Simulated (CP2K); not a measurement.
CP2K 2026.2, DFT, PBE, Gaussian and plane waves, DZVP-MOLOPT bases, GTH-PBE potentials: TlSe (from the phase in space group 140, mp-1836) (Se4Tl4), 8 atoms. Basis and mesh were picked for this test and aren't claimed converged.

| Property | Value |
|---|---|
| cell | 6.77, 6.77, 6.77 Å; 105.9, 105.9, 116.9° |
| SCF method | diagonalisation with mixing (no OT or OUTER_SCF section) |
| task | scf |
| basis | Se=DZVP-MOLOPT-SR-GTH-q6 Tl=DZVP-MOLOPT-SR-GTH-q13 |
| GLOBAL/RUN_TYPE | ENERGY_FORCE |
| GLOBAL/PRINT_LEVEL | LOW |
| QS/METHOD | GPW |
| QS/EPS_DEFAULT | 1e-12 |
| MGRID/CUTOFF | 400 Ry |
| MGRID/REL_CUTOFF | 50 Ry |
| SCF/SCF_GUESS | ATOMIC |
| SCF/EPS_SCF | 1e-06 |
| SCF/MAX_SCF | 150 |
| SCF/DIAGONALIZATION/ALGORITHM | STANDARD |
| SCF/ADDED_MOS | 9 |
| SCF/SMEAR/METHOD | FERMI_DIRAC |
| SCF/SMEAR/ELECTRONIC_TEMPERATURE | [K] 300 |
| KPOINTS/SCHEME | MONKHORST-PACK 4 4 4 |
| KPOINTS/GAMMA_CENTERED | T |
| GLOBAL/PREFERRED_DIAG_LIBRARY | ELPA (default) |
| MGRID/NGRIDS | 4 (default) |
| basis functions | 152 |

Settings of this run: SCF/MIXING/METHOD = KERKER_MIXING, SCF/MIXING/ALPHA = 0.4, SCF/MIXING/NBUFFER = 8, SCF/MIXING/BETA = 0.5, SCF/MIXING/NMIXING = 2, SCF/MIXING/NSKIP = 0; 2 ranks.

| step | method | convergence | change of energy (Ha) |
|---|---|---|---|
| 1 | NoMix/Diag. | 1.00101874 | -2.38E+02 |
| 2 | Kerker/Diag. | 0.16632501 | 2.00E-01 |
| 3 | Kerker/Diag. | 0.03471950 | -5.59E-02 |
| 4 | Kerker/Diag. | 0.01125994 | -2.92E-02 |
| 5 | Kerker/Diag. | 0.00569135 | -4.43E-03 |
| 6 | Kerker/Diag. | 0.00315449 | 4.23E-03 |
| 7 | Kerker/Diag. | 0.00184825 | 5.65E-03 |
| 8 | Kerker/Diag. | 0.00111735 | 4.75E-03 |
| 9 | Kerker/Diag. | 0.00068736 | 3.44E-03 |
| 10 | Kerker/Diag. | 0.00042703 | 2.34E-03 |
| 11 | Kerker/Diag. | 0.00026681 | 1.53E-03 |
| 12 | Kerker/Diag. | 0.00016728 | 9.81E-04 |
| 13 | Kerker/Diag. | 0.00010511 | 6.22E-04 |
| 14 | Kerker/Diag. | 0.00006614 | 3.92E-04 |
| 15 | Kerker/Diag. | 0.00004165 | 2.46E-04 |
| 16 | Kerker/Diag. | 0.00002625 | 1.54E-04 |
| 17 | Kerker/Diag. | 0.00001655 | 9.61E-05 |
| 18 | Kerker/Diag. | 0.00001044 | 6.00E-05 |
| 19 | Kerker/Diag. | 0.00000659 | 3.75E-05 |
| 20 | Kerker/Diag. | 0.00000416 | 2.34E-05 |
| 21 | Kerker/Diag. | 0.00000262 | 1.46E-05 |
| 22 | Kerker/Diag. | 0.00000165 | 9.10E-06 |
| 23 | Kerker/Diag. | 0.00000104 | 5.68E-06 |
| 24 | Kerker/Diag. | 0.00000066 | 3.54E-06 |

It converged after 24 SCF steps.

### Question
The cycle is slow. Which setting should be changed?

### Answer
This is not unique; one that fits is SCF/MIXING/METHOD = PULAY_MIXING (9 SCF steps) or SCF/MIXING/METHOD = BROYDEN_MIXING (11 SCF steps), all else kept. The first change moves the result by: energy under 0.001 meV/atom, forces (largest component) under 0.001 meV/Å. Counts are of single runs.
